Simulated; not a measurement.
Consider a 16-atom cell of (Ga,In)As started in the wurtzite structure, site fractions Ga 0.125, In 0.875, short-range order -0.14 among the nearest mixed sites of the first mixed sublattice (0 is random, a negative value favours unlike neighbours), space group Pm at the end. Its start:

```xyz
16
Lattice="8.6564 0.0000 0.0000 0.0000 7.4963 0.0000 0.0000 0.0000 7.1246" Properties=species:S:1:pos:R:3 pbc="T T T"
In     0.0000     2.4978     0.0126
In     4.3282     2.5382     0.0280
In     2.1974     6.2277     0.0286
In     6.4590     6.2277     0.0286
In     2.1973     1.2384     3.5624
In     6.4591     1.2384     3.5624
Ga     4.3282     4.9965     3.5767
In     0.0000     5.0203     3.5609
As     0.0000     2.4898     2.6707
As     4.3282     2.6301     2.7033
As     2.2766     6.1859     2.7047
As     6.3798     6.1859     2.7047
As     2.1731     1.2451     6.2320
As     6.4833     1.2451     6.2320
As     4.3282     4.9976     6.0903
As     0.0000     5.0057     6.2308
```

The mixing enthalpy is taken against the end members in the wurtzite type (which need not be the stable form of GaAs and InAs), relaxed in the same cell and mesh.

The numbers are results of PBE (plane waves to 420 eV, PAW), not measurements. No spin–orbit coupling; PBE gaps are too small against experiment. Its k-point mesh 3×4×4, Fermi–Dirac width 0.01 eV.

```json
[
 {"end member": "GaAs", "weight": "0.125", "volume per atom (Å³)": "23.69", "PBE gap (eV)": "0.17"},
 {"end member": "InAs", "weight": "0.875", "volume per atom (Å³)": "29.61", "PBE gap (eV)": "closed or nearly so (the s-like level lies below the top p-like levels)"}
]
```

### Question
Predict the alloy's volume, bond lengths, mixing enthalpy and gap.

### Answer
The volume per atom comes out as 28.81 Å³. The As–In bonds (within 1.22 times the sum of covalent radii) is 2.676 Å on average, from 2.659 to 2.708 (28) and the As–Ga bonds (within 1.22 times the sum of covalent radii) is 2.518 Å on average, from 2.511 to 2.522 (4). The mixing enthalpy per site of the mixed sublattice is 10 meV, the departure of the mean lattice parameter from Vegard's line is under 0.15 %, inside the noise of the relaxations and the PBE gap over the mesh and listed points off it is closed or nearly so.
